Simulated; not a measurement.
Co on monolayer 1H WS2, one in a 3x3 cell, energies for each (79.2 Å²). Energies are against an atom of hcp Co, ferromagnetic, without zero-point or thermal terms; each row is named by its start.

Host crystal: monolayer 1H WS2, with a band gap (PBE, scalar-relativistic without spin-orbit coupling).

Computed with PBE (plane waves to 420 eV, PAW).

Q: Which site binds most strongly?
A) over W at depth 1.6 Å
B) hollow S-S-S
C) top S

A: A, over W at depth 1.6 Å. Adsorption energies: over W at depth 1.6 Å 2.64 eV; hollow S-S-S 3.88 eV; top S 4.22 eV.
